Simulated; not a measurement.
**Cl on the 1x1 (0001) surface of hexagonal WC (cut with top plane W), one in a 2x1 cell, started at the site 'hollow W-W-W'**

Calculation: PBE (plane waves to 420 eV, PAW).

Model: 15-atom slab, 8.4 Å thick at the start under the adsorbate (thin: gaps and levels are the slab's own), 6x12x1 mesh, Fermi-Dirac 0.1 eV, dipole correction, 6 atoms held, the rest relaxed; start symmetry kept, larger cells not searched; no spin, no spin-orbit, no U, no dispersion correction. At the end it is bonded to 3 W. In PBE this state lies 0.12 eV over the lowest of the starts that converged ('bridge W-W (span 2.9 Å)').

| Quantity | Value |
|---|---|
| adsorption energy against ½ Cl2(g) | -2.26 eV |
| work function of the top face | 4.47 eV |
| change of the work function | -0.43 eV |
| change of the step from the bottom to the top vacuum level, against the clean slab | -0.44 eV |
| energy released by relaxation | 0.17 eV |
| height of the binding atom over the mean of the host atoms within 0.3 Å of the top one | 1.924 Å |
| nearest host atoms of the binding atom | W at 2.51 Å, W at 2.59 Å, C at 3.67 Å |
| largest move of a host atom | 0.02 Å |
| cost | about 9 core-minutes (a rough figure) |

A negative adsorption energy means that the adsorbate is more stable on the surface than in its reference.
